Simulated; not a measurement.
Consider the following.

End structure of CH3 on the (100) surface of germanium (p(2x2) alternately buckled dimers; a constructed slab, bottom: dihydride, held), one in a cell of 66 Å², started at the site 'hollow Ge-Ge-Ge-Ge over Ge at depth 3.2 Å':

```xyz
44
Lattice="8.1459 0.0000 0.0000 0.0000 8.1459 0.0000 0.0000 0.0000 30.5000" Properties=species:S:1:pos:R:3 pbc="T T T"
Ge     2.0365     0.0000    10.6178
Ge     6.1094     0.0000    10.6178
Ge     2.0365     4.0729    10.6178
Ge     6.1094     4.0729    10.6178
Ge     2.0365     2.0365    12.0578
Ge     6.1094     2.0365    12.0578
Ge     2.0365     6.1094    12.0578
Ge     6.1094     6.1094    12.0578
Ge    -0.0164     2.0385    13.4840
Ge     4.0894     2.0344    13.4840
Ge    -0.0164     6.1074    13.4840
Ge     4.0894     6.1115    13.4840
Ge    -0.0696     0.0000    14.9154
Ge     4.0857     0.0000    14.9220
Ge    -0.0127     4.0729    14.9220
Ge     4.1425     4.0729    14.9154
Ge     2.0075     0.0005    16.2723
Ge     6.0847     0.0002    16.4411
Ge     2.0684     4.0735    16.2841
Ge     6.1358     4.0732    16.4295
Ge     2.0374     2.0281    17.6768
Ge     6.0852     2.0445    17.9005
Ge     2.0366     6.1190    17.6773
Ge     6.0851     6.1019    17.9006
Ge     0.0615     2.0151    19.2429
Ge     3.9795     2.1562    19.2703
Ge     0.0607     6.1319    19.2444
Ge     3.9793     5.9900    19.2700
Ge     0.8140     0.0010    20.4982
Ge     3.3311     0.0000    20.2695
Ge     1.0852     4.0732    20.0975
Ge     3.5062     4.0733    20.9022
H      3.2426     0.0000     9.6127
H      0.8304     0.0000     9.6127
H      7.3155     0.0000     9.6127
H      4.9033     0.0000     9.6127
H      3.2426     4.0729     9.6127
H      0.8304     4.0729     9.6127
H      7.3155     4.0729     9.6127
H      4.9033     4.0729     9.6127
C      0.1881     0.0014    22.3875
H      0.5737     0.8921    22.8973
H     -0.9082     0.0129    22.4065
H      0.5552    -0.8992    22.8932
```

Model: 44-atom slab, 11.3 Å thick at the start with caps and adatoms under the adsorbate (thin: gaps and levels are the slab's own), 3x3x1 mesh, Fermi-Dirac 0.01 eV, dipole correction, 24 atoms held, the rest relaxed; no symmetry held; spin-polarised, no spin-orbit, no U, no dispersion correction. The slab shows no gap over 0.04 eV on its mesh. The starting moment vanished. At the end it is bonded to Ge. In PBE it is, or lies within 0.03 eV of, the lowest of the starts that converged.

A negative adsorption energy means that the adsorbate is more stable on the surface than in its reference.

Task: Give the change of the work function at the level PBE.

Result: -0.60 eV

Task: Estimate the change of the step from the bottom to the top vacuum level, against the clean slab that PBE returns for this input.

Result: -0.33 eV

Task: What adsorption energy against CH4(g) − ½ H2(g) does PBE give?

Result: 0.28 eV

Task: Give the work function of the top face at the level PBE.

Result: 3.93 eV
